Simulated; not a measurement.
**rock-salt MoN (1 1 1) on corundum (0 0 1), 3 Si on Mo sites at each interface (film strained to the substrate, started from cuts of the bulks and a machine-learned relaxation; slabs Al36O54 and Si6Mo22N28, which can lie off the formulas)**

A periodic stack without vacuum, rock-salt MoN (1 1 1) on corundum (0 0 1), 3 Si on Mo sites at each interface (film strained to the substrate, started from cuts of the bulks and a machine-learned relaxation; slabs Al36O54 and Si6Mo22N28, which can lie off the formulas): substrate slab Al36O54, film Si6Mo22N28, surface cells [[-1, 1], [-2, -1]] and [[-2, 3], [-3, 1]], film strained by +2.7 and +2.7 %, outermost planes Al/Al and Mo/N as cut, which need not be the usual terminations and can put a slab off its formula.

The start was prepared with a machine-learned potential, and the result is one local minimum, with the in-plane cell held and forces under 0.04 eV/Å; the film can end far from its bulk form.

Level of theory: PBE (plane waves to 420 eV, PAW). Scalar-relativistic, without spin–orbit coupling; the runs are not spin-polarised; PBE gaps are too small against experiment. Its k-point mesh 4×4×1, Fermi–Dirac width 0.05 eV.

| Quantity | Result |
|---|---|
| interface area | 60.1 Å² |
| period | 25.74 Å |
| heights between the nearest atoms of the two slabs at the two interfaces | 2.48 and 1.87 Å |
| Al–N contacts across the interfaces within 1.22 times the sum of covalent radii | 2, mean 2.02 Å |
| Al–Mo contacts across the interfaces within 1.22 times the sum of covalent radii | 1, mean 3.20 Å |
| Al–Si contacts across the interfaces within 1.22 times the sum of covalent radii | 1, mean 2.50 Å |

```xyz
146
Lattice="8.3268 -0.0007 0.1929 4.1613 7.2118 0.2139 1.6376 -1.3846 25.7632" Properties=species:S:1:pos:R:3 pbc="T T T"
Al     8.5078     5.0740     3.1451
Al     4.3009     2.6507     3.0663
Al     8.4580     0.1947     3.0850
Al     7.1033     2.6470     2.4805
Al     2.9507     0.3781     1.3977
Al    11.2746     4.9857     1.6595
Al     9.8674     2.6411     2.9546
Al     5.7220     0.2076     2.7456
Al     5.7138     5.0920     2.7866
Al     7.0511     2.6145     5.1433
Al     2.8867     0.1959     4.8447
Al    11.2142     5.0045     5.1322
O      5.6747     3.4942     1.8853
O      1.4515     1.0509     1.9106
O      9.8266     5.8508     2.0476
O      8.5539     3.5424     2.0704
O      4.4027     1.1431     1.9528
O      4.3495     5.9103     1.9182
O      8.4725     1.8966     4.1489
O      8.5848     6.6895     4.2538
O      4.4012     4.2761     4.1053
O      2.7950     1.8902     4.0828
O     11.1272     6.6861     4.3271
O      6.9934     4.2168     4.0854
O      9.8408     4.1091     4.2633
O      5.7551     1.8064     4.0351
O      5.6694     6.4834     4.1734
O      2.9931     3.3182     1.9216
O      7.1616     0.9769     1.9811
O      7.1729     5.8764     2.0008
Al     6.9893     2.5594     7.7526
Al     2.8223     0.1549     7.5419
Al    11.1475     4.9596     7.8296
Al     9.8342     2.6143     5.5686
Al     5.6602     0.1518     5.4144
Al     5.6231     5.0136     5.4643
Al     8.3834     4.9786     7.2704
Al     4.2280     2.5663     7.0921
Al     8.3871     0.1583     7.1553
Al     9.7130     2.5307     9.4712
Al     5.5661     0.1050     9.3286
Al     5.5637     4.9544     9.4102
O      8.2994     3.3105     6.4168
O      4.1483     0.9137     6.2355
O      4.1242     5.7177     6.3278
O      6.9963     1.1108     6.3387
O      7.0151     5.9062     6.3769
O      2.8609     3.5186     6.2822
O      7.0735     4.2143     8.5807
O      2.9080     1.8127     8.4251
O     11.2436     6.6226     8.6919
O      9.6328     4.2078     8.6383
O      5.4656     1.7948     8.4955
O      5.4612     6.6139     8.5483
O      8.3651     1.6078     8.5514
O      8.3500     6.4291     8.6295
O      4.2040     4.0231     8.5012
O      5.7508     3.3407     6.3398
O      1.5746     0.9181     6.1823
O      9.9074     5.7142     6.4836
Al     9.6474     2.5002    12.1199
Al     5.4936     0.0643    11.9755
Al     5.5171     4.8897    12.0552
Al     8.3218     4.9232     9.9638
Al     4.1614     2.5255     9.7314
Al     8.3275     0.1177     9.8095
Al     6.9135     2.5007    11.7873
Al     2.7299     0.0620    11.6461
Al    11.0325     4.9021    11.9252
Al     8.2367     4.8752    13.4444
Al     4.1006     2.4699    12.5842
Al     8.2592     0.0635    12.7676
O     11.0195     3.2374    10.8763
O      6.8571     0.8384    10.7332
O      6.7961     5.6570    10.7587
O      9.6690     0.9872    10.8016
O      9.6975     5.8432    10.8344
O      5.4945     3.3904    10.7459
O      5.5872     1.6558    12.8522
O      1.4251    -0.7519    12.7467
O      9.7171     4.0786    12.9923
O      8.2152     1.7633    12.9503
O      4.0484    -0.6664    12.7568
O      4.0484     4.1654    12.8531
O      6.8399     4.0047    12.8877
O      2.6399     1.5886    12.7899
O     10.9596     6.3913    13.0872
O      8.4174     3.2345    10.7657
O      4.2278     0.8937    10.6778
O      4.2240     5.6940    10.7522
Si     4.1669     0.3190    17.1831
Si     1.3962    -0.5077    16.7018
Si     7.8888     4.7922    15.9175
Mo     6.9176    -1.6450    17.0772
Mo     4.8415     3.6713    17.0866
Mo    10.1982     2.7222    17.0256
Mo     7.1324     1.7763    17.0940
Mo    12.1526     4.7784    19.6882
Mo     9.2259     3.8651    19.0122
Mo     3.2998     1.9667    19.1032
Mo     6.3881     2.9083    19.3771
Mo     8.9909     1.0342    18.9266
Mo     5.9502    -0.1819    19.2857
Mo     7.0718     6.1297    19.1996
Mo     7.3014     1.9784    22.3422
Mo     4.6294     0.1349    21.7893
Mo    10.3108     4.9432    22.0185
Mo     9.5151    -0.8071    21.2484
Mo     7.3902     4.5110    21.5284
Mo     4.7264     2.9388    21.6174
Mo     9.9280     1.9291    21.3937
Si     5.8343     4.3055    24.5113
Si    11.5308     2.9701    24.4406
Si     5.2118     1.3015    24.7726
Mo     8.3332     2.5977    24.6512
Mo    10.4749     0.2051    23.8548
Mo     7.5038    -0.7611    23.3675
Mo     8.9894     5.5169    24.2614
N      3.7454     1.9754    16.9560
N      9.0862     1.1149    16.7004
N      3.1078    -0.8815    16.4959
N      5.8663     0.2125    17.0630
N     12.8426     5.5176    16.4392
N      9.3462     4.5614    16.9868
N      6.7356     3.4982    16.3152
N      7.7493    -0.5930    18.6419
N      8.7685     5.7501    20.4523
N     10.7164     3.5660    20.3376
N      5.7391     4.6414    18.6166
N      8.1314     2.5628    20.3740
N      5.0980     1.5505    20.1202
N     11.2173     0.4294    20.7136
N      6.1095     3.6003    22.9081
N      4.0855     1.5750    23.3633
N      6.6257    -0.1019    21.5417
N      8.9636     0.5968    22.6133
N      7.5257     6.0448    22.9467
N     12.3722     4.9099    21.8278
N      8.8549     3.3611    22.7565
N      9.2763    -1.3302    24.3519
N     10.8716     4.5653    24.0427
N      4.7190     3.0977    25.2639
N      7.4924     4.2016    25.0969
N     10.1562     1.9882    24.8698
N      6.9081     1.1387    24.3181
N      4.6207    -0.2620    25.2960
```
